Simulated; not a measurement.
GaSe (model structure, started from the beta GaS type, P6₃/mmc, No. 194, 8 atoms in the cell) was calculated with r²SCAN (PAW).

Settings: plane-wave cutoff 560 eV, 12×12×2 k mesh (along the axes of the cell as run), Fermi–Dirac smearing 0.01 eV, scalar-relativistic PAW data made under PBE.

Cell (relaxed at this level):

```
CELL_PARAMETERS angstrom
      3.77173     0.00000     0.00000
     -1.88586     3.26641     0.00000
      0.00000     0.00000    16.68789
ATOMIC_POSITIONS crystal
  Ga 0.33333 0.66667 0.17691
  Ga 0.66667 0.33333 0.67691
  Ga 0.66667 0.33333 0.82309
  Ga 0.33333 0.66667 0.32309
  Se 0.33333 0.66667 0.60781
  Se 0.66667 0.33333 0.10781
  Se 0.66667 0.33333 0.39219
  Se 0.33333 0.66667 0.89219
```

Task: Give the computed band gap.

Result: 
* **band gap**: 1.60 eV (direct)

Note: the cell has widely spaced layers and the level no dispersion term, so their spacing and the moduli can rest on weak binding.

Spin–orbit coupling is not included.

Static lattice: no zero-point or thermal effects.

Cost on a shared machine: about 70 core-seconds (a rough figure).

A model structure was made by putting elements into a prototype or built by hand; here it ended with the formula and space group of a phase in our tables.
